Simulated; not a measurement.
The reference is BN in the h-BN type structure (space group P6_3/mmc, No. 194; a = 2.5005 Å, c = 6.4112 Å; layered, stacked along the Cartesian z axis). Axes: x lies along a and z along c of the hexagonal cell.

The values are results of PBEsol-D3(BJ), PAW, 420 eV (no spin-orbit coupling), not measurements.

Base values:

| Item | Value |
|---|---|
| Gap character | indirect, k = (0.267, 1/3, 0) in the run's primitive reciprocal basis → M |

The change: biaxial strain −1.83 %, plane normal [001], relaxed out of plane (Cartesian); in-plane vectors clamped, the third vector and the atoms free.

Problem. What does the calculation give for the gap character after the change?

Solution. The gap character does not change. The gap stays indirect, with the highest filled level on the k-mesh at the same k-point as before and the lowest empty level at M.

Whether these cells are dynamically stable was not tested.
